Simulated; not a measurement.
Consider a (001) superlattice of 4 unit cells of LaScO3 and 4 of KTaO3 (both in the cubic perovskite type), in-plane lattice that of KTaO3; the last plane of KTaO3 is replaced by that of LaScO3, so both interfaces are alike; the cell holds La4O24Sc5K4Ta3 (LaScO3 held in this type, which need not be the stable form; untilted and non-polar, as the cell's symmetry holds it, where a distortion can lie lower).

Method: PBE (plane waves to 420 eV, PAW). Scalar-relativistic, without spin–orbit coupling; the runs are not spin-polarised. Its k-point mesh 9×9×1, Fermi–Dirac width 0.05 eV.

Q: Predict its period and gap.

A: 
- period = 33.42 Å
- in-plane lattice vector = 4.025 Å
- strain of bulk LaScO3 held on this lattice, in plane and along the normal = -1.13 %, then +0.55 %
- PBE gap of the superlattice by band count = none or nearly none, so that it is metallic at this level
- band offsets = not given, since the middle of a layer isn't like its bulk (the averaged potential bends, or planes rumple or pair)
